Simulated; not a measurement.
Cell and atoms of liquid or glassy (it is in mid-quench) Si64: The frame is taken from the quench, at a set temperature of 1377 K (mean kinetic temperature of the ramp that ends there 1424 K), run with the CHGNet potential and a short-range wall. The volume is set by the preparation, not predicted. It is a model cell: composition and starting density were chosen by hand, and all elements were melted together. Levels lie close to the Fermi energy in this frame, and no moments were tried. The stretch lasted under a few ps.

```yaml
crystal:
  lattice:
    - [10.83112, 0.00000, 0.00000]
    - [0.00000, 10.83112, 0.00000]
    - [0.00000, 0.00000, 10.83112]
  atoms:
    - { symbol: Si, position: [0.13381, 0.73417, 0.26454] }
    - { symbol: Si, position: [0.41656, 0.54428, 0.05756] }
    - { symbol: Si, position: [0.14015, 0.75158, 0.79740] }
    - { symbol: Si, position: [0.47938, 0.66244, 0.88314] }
    - { symbol: Si, position: [0.20390, 0.62128, 0.45160] }
    - { symbol: Si, position: [0.28147, 0.94076, 0.59656] }
    - { symbol: Si, position: [0.91444, 0.00983, 0.28402] }
    - { symbol: Si, position: [0.59298, 0.95710, 0.20813] }
    - { symbol: Si, position: [0.73892, 0.36100, 0.00432] }
    - { symbol: Si, position: [0.89446, 0.58398, 0.80592] }
    - { symbol: Si, position: [0.01841, 0.23299, 0.44009] }
    - { symbol: Si, position: [0.94884, 0.39639, 0.06084] }
    - { symbol: Si, position: [0.17228, 0.05929, 0.14279] }
    - { symbol: Si, position: [0.61835, 0.50063, 0.52682] }
    - { symbol: Si, position: [0.68115, 0.06545, 0.83392] }
    - { symbol: Si, position: [0.60479, 0.46886, 0.13919] }
    - { symbol: Si, position: [0.42702, 0.43802, 0.83769] }
    - { symbol: Si, position: [0.78110, 0.80631, 0.17569] }
    - { symbol: Si, position: [0.56301, 0.73611, 0.51500] }
    - { symbol: Si, position: [0.09534, 0.77642, 0.03079] }
    - { symbol: Si, position: [0.01047, 0.65360, 0.63518] }
    - { symbol: Si, position: [0.32142, 0.11400, 0.92922] }
    - { symbol: Si, position: [0.57131, 0.24589, 0.90804] }
    - { symbol: Si, position: [0.14873, 0.97398, 0.93803] }
    - { symbol: Si, position: [0.21958, 0.36803, 0.10256] }
    - { symbol: Si, position: [0.34812, 0.78341, 0.05467] }
    - { symbol: Si, position: [0.89324, 0.45247, 0.39254] }
    - { symbol: Si, position: [0.92605, 0.85672, 0.92525] }
    - { symbol: Si, position: [0.94406, 0.08066, 0.56776] }
    - { symbol: Si, position: [0.20538, 0.44767, 0.81453] }
    - { symbol: Si, position: [0.72053, 0.03556, 0.40214] }
    - { symbol: Si, position: [0.30890, 0.69244, 0.69765] }
    - { symbol: Si, position: [0.68650, 0.64094, 0.36797] }
    - { symbol: Si, position: [0.49488, 0.64241, 0.24349] }
    - { symbol: Si, position: [0.67781, 0.42573, 0.80154] }
    - { symbol: Si, position: [0.34997, 0.17046, 0.56048] }
    - { symbol: Si, position: [0.90702, 0.89220, 0.48277] }
    - { symbol: Si, position: [0.05123, 0.56154, 0.96191] }
    - { symbol: Si, position: [0.52329, 0.02338, 0.01448] }
    - { symbol: Si, position: [0.79466, 0.28421, 0.28119] }
    - { symbol: Si, position: [0.96867, 0.20741, 0.76346] }
    - { symbol: Si, position: [0.90868, 0.46037, 0.62703] }
    - { symbol: Si, position: [0.57436, 0.20613, 0.21568] }
    - { symbol: Si, position: [0.40264, 0.58814, 0.55376] }
    - { symbol: Si, position: [0.12722, 0.82563, 0.50936] }
    - { symbol: Si, position: [0.52039, 0.15678, 0.70172] }
    - { symbol: Si, position: [0.62421, 0.79540, 0.72867] }
    - { symbol: Si, position: [0.18723, 0.22380, 0.80347] }
    - { symbol: Si, position: [0.74409, 0.23297, 0.73485] }
    - { symbol: Si, position: [0.87860, 0.00006, 0.76265] }
    - { symbol: Si, position: [0.92858, 0.71527, 0.31111] }
    - { symbol: Si, position: [0.82783, 0.56221, 0.15840] }
    - { symbol: Si, position: [0.97896, 0.22193, 0.18719] }
    - { symbol: Si, position: [0.07385, 0.52076, 0.25531] }
    - { symbol: Si, position: [0.58562, 0.96227, 0.58963] }
    - { symbol: Si, position: [0.21293, 0.31479, 0.44732] }
    - { symbol: Si, position: [0.12908, 0.45782, 0.60969] }
    - { symbol: Si, position: [0.55692, 0.40220, 0.35497] }
    - { symbol: Si, position: [0.19657, 0.95116, 0.32593] }
    - { symbol: Si, position: [0.30173, 0.43538, 0.31038] }
    - { symbol: Si, position: [0.39899, 0.86425, 0.27507] }
    - { symbol: Si, position: [0.36572, 0.87489, 0.82674] }
    - { symbol: Si, position: [0.77291, 0.00853, 0.08155] }
    - { symbol: Si, position: [0.40916, 0.07859, 0.34651] }
```

Calculation: PBE, scalar-relativistic without spin-orbit coupling (plane waves to 420 eV, PAW). Sampling: one k-point at (1/4, 1/4, 1/4); Fermi-Dirac width 0.1 eV; no spin polarisation. One k-point is coarse where levels lie close to the Fermi energy, as here: forces can move by some tenths of an eV/Å on a denser mesh.

Q: What static pressure (without the ions' kinetic part) does the frame have on this sampling and cutoff?

A: -2.42 GPa

Q: List the forces that the calculation returns.

A: 
```csv
atom,Fx,Fy,Fz
Si1,0.76,0.68,-0.98
Si2,-1.12,-0.37,0.08
Si3,-1.61,0.46,0.75
Si4,0.00,0.71,-1.18
Si5,0.33,-0.87,-0.03
Si6,1.25,0.80,0.80
Si7,-0.15,0.18,-0.63
Si8,0.31,-0.25,1.13
Si9,-0.20,0.09,0.21
Si10,-1.24,0.36,0.77
Si11,-0.82,0.63,-1.55
Si12,0.26,0.29,-0.24
Si13,-0.38,1.11,-0.46
Si14,0.42,0.09,1.85
Si15,-0.44,-2.44,1.57
Si16,0.71,-0.65,0.62
Si17,0.71,0.34,0.11
Si18,-0.46,-0.08,-0.30
Si19,-0.48,0.40,0.75
Si20,1.14,-1.06,0.86
Si21,0.38,1.20,-0.56
Si22,0.57,-0.36,0.65
Si23,-1.09,0.12,0.40
Si24,-0.33,-0.04,-0.25
Si25,0.27,0.48,0.48
Si26,-0.28,-0.13,-0.27
Si27,0.04,-0.07,0.49
Si28,-0.83,0.39,-0.14
Si29,-0.16,0.70,0.57
Si30,-0.17,-0.06,0.47
Si31,-0.09,0.10,0.08
Si32,0.96,0.37,1.46
Si33,0.57,0.29,-0.89
Si34,-0.48,0.80,0.64
Si35,-0.07,1.50,-0.67
Si36,-0.73,-0.61,-0.37
Si37,-0.09,-1.09,-0.22
Si38,0.85,-0.67,-0.49
Si39,-0.14,0.51,-1.02
Si40,-1.15,-0.47,0.32
Si41,0.21,-0.40,-0.09
Si42,-0.59,-1.30,-0.73
Si43,-0.20,-0.09,0.42
Si44,1.16,-0.94,-1.65
Si45,-1.05,-0.15,-0.05
Si46,0.14,0.09,-0.54
Si47,-0.10,-0.39,0.35
Si48,-0.14,0.57,-0.37
Si49,0.44,1.37,-1.41
Si50,0.16,-0.37,0.45
Si51,-1.21,0.09,0.79
Si52,-0.28,0.09,-0.04
Si53,1.25,-1.41,0.61
Si54,0.47,-0.83,-0.05
Si55,-0.40,0.56,-0.40
Si56,0.20,-0.96,2.40
Si57,0.71,0.07,-0.65
Si58,-1.10,-0.73,-1.96
Si59,0.20,0.10,0.17
Si60,1.18,1.00,-1.49
Si61,0.27,-1.04,-0.44
Si62,0.40,0.61,-0.07
Si63,1.01,0.05,-0.65
Si64,0.21,0.65,0.58
```
(forces in eV/Å)
